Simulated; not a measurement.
**Cost against accuracy: kpoints.mp_grid.grid for ZnAu (P1, 2 atoms in the cell)**

```
CELL_PARAMETERS angstrom
      3.15005     0.00000     0.00000
      0.00000     3.15005     0.00000
      0.00000     0.00000     3.15005
ATOMIC_POSITIONS crystal
  Zn 0.50096 0.48918 0.50708
  Au 0.99904 0.01082 0.99292
```

Computed with LDA (PW92), default PAW files made with PBE (plane waves).

Base settings: kpoints.mp_grid.grid = 7 7 7; hamiltonian.xc = lda; hamiltonian.pseudopotentials = {kind: paw} (the program's default PAW files); scf.occupations.method = cold; scf.occupations.width = 0.0037 Ry.

Misses are taken against the tightest run, 20 20 20, which need not be fully converged itself. The energy is the free energy per atom.

The count of work is k-points × plane waves × bands × iterations; it is no time, and leaves out set-up, grids and terms that scale otherwise. Core times come from one kind of shared machine and are given to one figure; runs under 30 s give none.

The starting cell comes from a database of computed structures (which also holds hypothetical and non-ambient phases and stackings), without a prior relaxation at this level. Its atoms were displaced at random from the sites of space group no. 221. In the base run, with a pressure of about -7 GPa the cell is away from its equilibrium volume at this level. The program's pressure includes its estimate of the finite-basis (Pulay) stress.

The runs (kpoints.mp_grid.grid): 1 1 1 | 2 2 2 | 3 3 3 | 4 4 4 | 5 5 5 | 6 6 6 | 7 7 7 | 8 8 8 | 10 10 10 | 12 12 12 | 14 14 14 | 16 16 16 | 20 20 20.

**Question.** Which is the coarsest setting among those run that, with all tighter ones, holds the energy within 5 meV/atom of the reference, and what does it save?

**Answer.** 7 7 7, off by 4.3 meV/atom; it needs 0.043 of the reference's count of work.

**Question.** What does the step from 3 3 3 to 4 4 4 buy?

**Answer.** It takes the miss in the energy from 130 to 20 meV/atom, for 2.6 times the count of work.

```
kpoints.mp_grid.grid  energy less reference (meV/atom)  pressure less reference (GPa)  largest difference in the force on any atom (eV/Å)  count of work / reference  core time / reference (rough)
--------------------  --------------------------------  -----------------------------  --------------------------------------------------  -------------------------  -----------------------------
1 1 1                                           133.62                           8.38                                               0.419                    0.00054                              –
2 2 2                                           322.22                          -0.53                                               0.043                     0.0033                              –
3 3 3                                           125.04                          -2.30                                               0.033                     0.0041                              –
4 4 4                                            20.17                           0.15                                               0.007                      0.010                              –
5 5 5                                            -9.87                           0.59                                               0.008                      0.018                              –
6 6 6                                            22.66                           0.39                                               0.004                      0.033                              –
7 7 7                                            -4.26                          -0.28                                               0.003                      0.043                              –
8 8 8                                            -3.55                           0.29                                               0.006                      0.076                              –
10 10 10                                         -1.83                          -0.15                                               0.002                       0.13                            0.1
12 12 12                                         -1.92                          -0.02                                               0.001                       0.22                            0.3
14 14 14                                          1.65                           0.06                                               0.004                       0.34                            0.4
16 16 16                                         -1.53                          -0.03                                               0.000                       0.51                            0.6
20 20 20                                          0.00                           0.00                                               0.000                        1.0                              1
```

Keys are those of the program.
